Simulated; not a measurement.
## Amorphous Nb₂₀O₅₀

The cell was made by melting and quenching with the CHGNet potential and then relaxed with DFT. O atoms were pushed apart under 1.9 Å during the dynamics, to hinder bonds among them. The hot cell started wider than the set density and was brought back towards it in steps. It is the lowest in DFT energy of 2 quenches. It is a model cell: composition and starting density were chosen by hand, and all elements were melted together. No dispersion term was used.

Methods: PBE, scalar-relativistic without spin-orbit coupling; r2SCAN, scalar-relativistic without spin-orbit coupling; HSE06, scalar-relativistic without spin-orbit coupling. Geometry, pressure, stress and energy are those of the PBE run. Its sampling: a 2×2×2 Γ-centred mesh; Fermi-Dirac width 0.02 eV; no spin polarisation. Other functionals are single points at the zone centre (r2SCAN at 500 eV; exact exchange cut at the cell's faces), free to take moments where seeds were set. At PBE the levels at the filled edge of the gap are localised (band-tail or defect states).

The number of atoms in the cell is 70. The density (volume relaxed, without dispersion) is 4.43 g/cm³. The volume per atom is 14.23 Å³ and the pressure on a 2×2×2 Γ-centred mesh is 0.01 GPa. The largest force and stress component on that mesh (the relaxation ran on the zone centre alone) comes out as 0.13 eV/Å and 0.1 GPa. The energy relative to Nb2O5 (C2/m) (lowest mix at this level among the phases computed, not always the ambient ones) is 0.117 eV/atom. The level gap on a 2×2×2 Γ-centred mesh (PBE) comes out as 2.72 eV. The level gap at the zone centre (PBE) is 2.80 eV, the level gap at the zone centre (r2SCAN) comes out as 3.17 eV and the level gap at the zone centre (HSE06) comes out as 4.19 eV.

Bonds are counted up to Nb-Nb 3.12 Å, Nb-O 2.58 Å, O-O 1.58 Å. Two cations that share two anions don't count as bonded, nor two that share one unless they lie closer than Nb-Nb 3.04 Å.

```
Item                                                               Value
---------------------------------  -------------------------------------
Mean coordination of Nb by anions   5.70 (8 with 5, 10 with 6, 2 with 7)
Mean coordination of O                       2.28 (36 with 2, 14 with 3)
Mean Nb-O bond                     2.013 Å (spread 0.158 Å, 114 counted)
Bond angle at Nb                               mean 104.1°, spread 28.3°
```

Its density started from a set value of 4.55 g/cm³. Cooling (nominally 420 K/ps over its main leg) ran many orders faster than in experiment, which tends to leave more defects and strain. A cell of this size samples the disorder only roughly. Volume and shape were free in the relaxation. On a 2×2×2 Γ-centred mesh force components of up to 0.13 eV/Å stay, since the relaxation ran on the zone centre alone.
